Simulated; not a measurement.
**diamond-structure Si (Fd-3m), biaxial stress in the (001) plane: does the functional matter?**

Space group Fd-3m, origin choice 1 (No. 227); a = b = c = 5.434 Å, α = β = γ = 90.00°

```tsv
atom	site	symmetry	x	y	z
Si	8b	-43m	0.5000	0.5000	0.5000
```
(The calculation used a cell of 2 atoms; values per cell refer to that cell.)

Geometry: cell and atoms relaxed with PBEsol, then loaded (compression positive). The program gave the bands at 2 levels on these cells. SOC is spin-orbit coupling.

```json
[
 {"Level": "PBE+SOC", "gap at -1.80 GPa (eV)": "0.386", "gap unloaded (eV)": "0.559", "gap at 3.60 GPa (eV)": "0.316"},
 {"Level": "HSE06", "gap at -1.80 GPa (eV)": "0.933", "gap unloaded (eV)": "1.130", "gap at 3.60 GPa (eV)": "0.878"}
]
```

**Question.** Which carries over between levels, the gap or its change?

**Answer.** Loaded minus unloaded: PBE+SOC -0.173 and -0.243 eV; HSE06 -0.197 and -0.252 eV. The unloaded gaps spread over 0.571 eV and the shifts over 0.024 eV, so the levels agree better on the shift. Adding the shifts of PBE+SOC to the unloaded gap of HSE06 gives 0.957 and 0.887 eV, against 0.933 and 0.878 eV computed.

Levels with and without spin-orbit coupling differ also by its splitting of the valence band. Gaps are resolved to about 0.01 eV; the mean electron masses of the levels agree within half at each load. Every relaxation keeps the diamond-structure phase, so a transition, a distortion that breaks the symmetry or fracture can't show.
